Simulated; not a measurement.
AlP under load (space group I-4m2), PBE with spin-orbit coupling, rigid bands run with an electronic-structure code. Condition of this run: uniaxial stress along [001] of 7 GPa (compression positive) (the target of the relaxation). Band gap 0.53 eV, N_c = 1.69e19 cm⁻³ and N_v = 6.89e18 cm⁻³ at 300 K, conductivity masses along z (a = (0.00, 2.87, 2.38) Å; b = (2.87, 0.00, 2.38) Å; c = (2.87, 2.87, 0.00) Å) of 1.88 mₑ (electrons) and 0.268 mₑ (holes). Take k_BT = 0.02585 eV.

Problem. What built-in voltage has an abrupt junction with N_A = 1e17 and N_D = 1e17 cm⁻³, all dopants ionised?

Solution. V_bi = E_g/e − (k_BT/e) ln(N_c N_v/(N_A N_D)) = 0.53 − 0.02585 × 9.36 = 0.29 V, for the computed gap.

Problem. What thermal injection velocity √(2k_BT/πm) limits a ballistic channel along the direction named?

Solution. 3.92e6 cm/s for electrons and 1.04e7 cm/s for holes, a ratio of √(m_h/m_e) = 0.378, for dilute carriers.

Problem. A film of it is 5 nm thick, with its normal along the direction named. Estimate the confinement energies in an infinite well.

Solution. ħ²π²/(2m t²) = 0.376 eV·nm²/(m/mₑ × t²) gives 8.00 meV for electrons and 56.1 meV for holes, so the gap would widen to about 0.59 eV. Finite barriers and nonparabolic bands lower this, and with several valleys or bands the heaviest mass along the normal sets the lowest level, not this average.

Rigid bands with the computed gap; masses take one relaxation time for all states. Geometry: cell and atoms relaxed with PBEsol.
